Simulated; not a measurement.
The parent structure is TiAl (space group P4/mmm, No. 123; a = 2.813 Å, c = 4.062 Å; relaxed with 0.1 eV smearing). Axes: x, y, z lie along a, b, c of the conventional cell.

All numbers come from r2SCAN (plane waves to 500 eV, PAW, spin-orbit coupling left out), earlier PAW set.

For the base:

```
Property                         Value
-----------------------------  -------
Shortest interatomic distance  2.813 Å
Pressure                       0.0 GPa
```

Modification: compressive biaxial strain of 3.22 % in the plane normal to [001], as in epitaxy on a mismatched substrate; the out-of-plane cell vector and the atoms relax.

Problem. Predict the ratio −ε⊥/ε∥ and the new pressure.

Solution. The ratio −ε⊥/ε∥ amounts to 0.94; the pressure (mean of the normal stresses, compression positive) goes from zero to 4.6 GPa.

Whether these cells are dynamically stable was not tested. All final runs are without spin polarisation.

The program is a first-principles code.
